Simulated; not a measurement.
Consider SnTe in the rock salt structure (space group Fm-3m, No. 225; a = 6.409 Å). Axes: x, y, z lie along the cube axes.

(Cell as relaxed with PBE.)

Levels (PAW, earlier PAW set): PBE (420 eV, no spin-orbit coupling); r2SCAN (500 eV, no spin-orbit coupling).

Each level relaxes its own structure.

| base | PBE | r2SCAN |
|---|---|---|
| volume per atom | 32.91 Å³ | 32.33 Å³ |
| lattice parameter a | 6.409 Å | 6.371 Å |
| band gap | 0.05 eV | 0.13 eV |

It is then changed as follows: compressive biaxial strain of 3.24 % in the plane normal to [111], as in epitaxy on a mismatched substrate; the out-of-plane cell vector and the atoms relax.

```json
[
 {"quantity": "energy relative to the base (free energy F)", "PBE": "+14 meV/atom", "r2SCAN": "?"},
 {"quantity": "shortest interatomic distance", "PBE": "3.171 Å", "r2SCAN": "?"}
]
```

Problem. Predict the r2SCAN column.

Solution. 
- energy relative to the base (free energy F), r2SCAN: +15 meV/atom
- shortest interatomic distance, r2SCAN: 3.152 Å

PBE's energy relative to the base lies 1.0 meV/atom below r2SCAN's; PBE's shortest interatomic distance lies 0.019 Å above r2SCAN's (0.6 %). Neither level is exact; r2SCAN is the comparison here, not a measurement.

Spin-orbit coupling, missing from the scalar runs, can matter with Te. Stability against distortions was not tested. The final runs are not spin-polarised. A zero or small gap of SnTe can be the functional's error rather than a property of the material.
